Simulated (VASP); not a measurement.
GaN: stress against strain

GaN (zinc blende, F-43m, 11.432 Å³/atom and stress up to 0.18 GPa in the relaxed cell, cube axes along x, y and z) under a strain ε along a cube axis (axis z), the other axes held. r2SCAN in VASP (plane waves, PAW), 600 eV, 12×12×12 Γ-centred mesh, Gaussian smearing 0.05 eV; ions are relaxed, or left where forces stay under 0.02 eV/Å, within the symmetry of each cell. Stress is positive for a compressed cell.

Here s stands for strain and y for stress zz.

```csv
strain (%),stress zz (GPa)
-3.00,?
-1.50,4.46
-1.00,3.03
-0.50,1.60
0.00,0.18
0.50,-1.24
1.00,-2.66
1.50,-4.06
```

Fit y of the 7 rows that show it with a straight line. Means: s 0, y 0.187. About the means, the sum of products is -19.890 and the sum of squares of s is 7.0000; the slope is their ratio. Least squares gives y = 0.187 - 2.8414·s. Residuals (row less fit): 0.011, 0.002, -0.008, -0.007, -0.006, -0.006, 0.015; standard error 0.010 (degrees of freedom: 5). The slope gives the elastic constant C11 = 284.1 ± 0.4 GPa (± standard error of the fit, which holds the terms cut off).

Problem. Estimate the missing y (s = -3.00); what did the run itself give?

Solution. y = 0.187 - 2.8414 × (-3.0) = 8.711 GPa. The calculation gives 8.79 GPa, 0.079 GPa above the prediction (0.6 % of the range of y in the table). The row lies outside the fitted rows, so this is an extrapolation. From the scatter of the fitted rows alone, a prediction at this place has a standard error of 0.016 GPa, so the miss is 4.9 times that.

A polynomial of degree 2 through the 12 other runs of the series gives 8.80 there, so most of the miss is curvature that the fit leaves out. GaN is here a metastable form; wurtzite is the usual one. Rows are the converged runs of the series near zero and its far end, less any whose ions stayed unrelaxed beside relaxed ones; series whose fitted rows scatter by over a few per cent of the range, as at a crossing or softening among them, aren't shown in this form. Most that stay on the fit to the last digits aren't either.
